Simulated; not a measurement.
## CsPbF3, pressure series

Consider CsPbF3 in the cubic perovskite structure (space group Pm-3m, No. 221; a = 4.814 Å).

Cell and atoms are relaxed at each pressure.

Level of theory: PBEsol (plane waves to 420 eV, PAW, scalar-relativistic without spin-orbit coupling).

```json
[
 {"pressure (GPa)": "-2", "volume per atom (Å³/atom)": "23.471"},
 {"pressure (GPa)": "-1", "volume per atom (Å³/atom)": "22.849"},
 {"pressure (GPa)": "0", "volume per atom (Å³/atom)": "22.315"},
 {"pressure (GPa)": "0.7", "volume per atom (Å³/atom)": "21.984"},
 {"pressure (GPa)": "1.5", "volume per atom (Å³/atom)": "21.635"},
 {"pressure (GPa)": "3", "volume per atom (Å³/atom)": "21.054"},
 {"pressure (GPa)": "5", "volume per atom (Å³/atom)": "?"},
 {"pressure (GPa)": "7.5", "volume per atom (Å³/atom)": "19.706"},
 {"pressure (GPa)": "10", "volume per atom (Å³/atom)": "19.125"}
]
```

Problem. Fit the third-order Birch–Murnaghan form P(V) = (3B₀/2)[(V₀/V)^(7/3) − (V₀/V)^(5/3)]·[1 + (3/4)(B₀′ − 4)((V₀/V)^(2/3) − 1)] (squares taken in P) to the rows shown and predict the withheld row.

Solution. Least squares on the printed values gives V₀ = 22.317 Å³/atom, B₀ = 44.8 GPa, B₀′ = 4.8; this predicts 20.395 Å³/atom, and the run gives 20.395 Å³/atom, in agreement.

Load acts through the strain it causes; cell and atoms are relaxed under it. Stability against distortions was not tested. No other phases were tried under pressure. Many cubic perovskites are stable only at high temperature; tilts and polar distortions were not tested.

The program is a first-principles code.
